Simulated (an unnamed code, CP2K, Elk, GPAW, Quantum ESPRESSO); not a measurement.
**Code comparison for Al2ZnTe4 (I-4, 7 atoms in the cell)**

Self-consistent single point, at a second geometry (lattice scaled by 0.98). First geometry:

```
CELL_PARAMETERS angstrom
     -3.06037     3.06037     6.03956
      3.06037    -3.06037     6.03956
      3.06037     3.06037    -6.03956
ATOMIC_POSITIONS crystal
  Al 0.25000 0.75000 0.50000
  Al 0.50000 0.50000 0.00000
  Zn 0.00000 0.00000 0.00000
  Te 0.62731 0.13188 0.02299
  Te 0.86812 0.89111 0.49543
  Te 0.10889 0.60432 0.97701
  Te 0.39568 0.37269 0.50457
```

Shared settings, as the unnamed code writes them: kpoints.mp_grid.grid = 3 3 3; scf.occupations.method = fixed. Potentials and cutoffs stand in the table.

| code | model | ΔF from the first geometry (meV/atom) | pressure (GPa) | largest force (eV/Å) | gap on the mesh (eV) | cutoff |
|---|---|---|---|---|---|---|
| GPAW | PBEsol, GPAW PAW datasets PBEsol (made by gpaw-setup) | -15.9 | 0.02 | 0.210 | 1.692 | 850 eV |
| Quantum ESPRESSO | PBEsol, GBRV 1.5 ultrasoft (PBESOL) pseudopotentials | -14.5 | 0.08 | 0.231 | 1.668 | 50 Ry |
| Elk | PBEsol, all-electron FP-LAPW, Elk's shipped species files, APW+lo basis with extra local orbitals | -15.0 | – | – | 1.684 | rgkmax 7.5 |
| CP2K | PBEsol, GPW, DZVP-MOLOPT-SR-GTH basis, GTH-PBE potentials (GTH_POTENTIALS) | -1.6 | 1.35 | 0.383 | 1.707 | grid 600 Ry |
| unnamed code | PBEsol, PAW files made with PBE | -15.2 | 0.04 | 0.199 | 1.699 | default |

A dash marks a value that a program does not give, or that is left out as unsure.

Gaps are read on the mesh.

On the unnamed code's run: spin-orbit coupling is off.

The spread over the programs that give each value: ΔF from the first geometry within 14.3 meV/atom; pressure within 1.33 GPa; largest force within 0.184 eV/Å; gap on the mesh within 0.039 eV.

CP2K uses small atom-centred bases, whose incompleteness enters pressures, forces and empty levels differently from a plane-wave cutoff. Elk treats all electrons, but the usual bases taken here (sphere radii, linearisation, local orbitals, empty states) were not tested for convergence, so the values are no reference for the others. The unnamed code's pressure is given at a fixed set of plane waves, as the other plane-wave codes print theirs; with its correction for the finite basis it is 0.07 GPa. In the pressure, CP2K (by 1.31) lies more than 1 GPa from the median of the plane-wave programs. In the force vectors, Quantum ESPRESSO (by 0.549) and CP2K (by 0.195) lie more than 0.08 eV/Å from the median of the plane-wave programs.

The starting cell comes from a database of computed structures (which also holds hypothetical and non-ambient phases and stackings), without a prior relaxation at this level. Its lattice was rescaled by a random factor within 2.5 % of one. For this run, on top of that: lattice scaled by 0.98.

Left out of this page: ABINIT (with a known weakness of the program).

Keys are those of the unnamed code.
